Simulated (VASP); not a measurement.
PbTe: energy against the displacement of an atom

PbTe (rock salt, Fm-3m, 32.510 Å³/atom and stress up to 0.03 GPa in the relaxed cell, cube axes along x, y and z) under a displacement u of the Pb atom at (0.000, 0.000, 0.000) Å, one of 2 in the cell, and of all its periodic images, along (1, 1, 1). LDA in VASP (plane waves, PAW), 480 eV, 8×8×8 Γ-centred mesh, Gaussian smearing 0.05 eV; the cell and the other atoms are held.

Here q stands for square of the displacement and y for E less E0.

```csv
square of the displacement (Å²),E less E0 (meV/cell)
0.0000,0.0
0.0004,0.1
0.0016,0.5
0.0049,1.5
0.0324,?
```

Fit y of the 4 rows that show it with a straight line. Means: q 0.0017250, y 0.53. About the means, the sum of products is 0.0045675 and the sum of squares of q is 1.4827e-5; the slope is their ratio. Least squares gives y = -0.01 + 308·q. Residuals (row less fit): 0.01, -0.01, 0.02, 0.00; standard error 0.02 (degrees of freedom: 2). By symmetry the energy is the same for u and −u. Twice the slope, 0.616 eV/Å², overestimates the force constant of this zone-centre displacement, because the rows are rounded to 0.1 meV and the curve already stiffens within them: the force at q = 0.0004 Å² is only 0.0114 eV/Å.

Estimate the missing y (q = 0.0324); what did the run itself give?

y = -0.01 + 308 × 0.0324 = 9.97 meV/cell. The calculation gives 12.5 meV/cell, 2.53 meV/cell above the prediction (20.2 % of the range of y in the table). The row lies outside the fitted rows, so this is an extrapolation. The scatter of the fitted rows lies at the last printed digit.

A polynomial of degree 2 through the 6 other runs of the series gives 12.6 there, so most of the miss is curvature that the fit leaves out. Spin-orbit coupling is left out, which can shift these values for the heavy elements here. Rows are the converged runs of the series near zero and its far end, less any whose ions stayed unrelaxed beside relaxed ones; series whose fitted rows scatter by over a few per cent of the range, as at a crossing or softening among them, aren't shown in this form. Most that stay on the fit to the last digits aren't either.
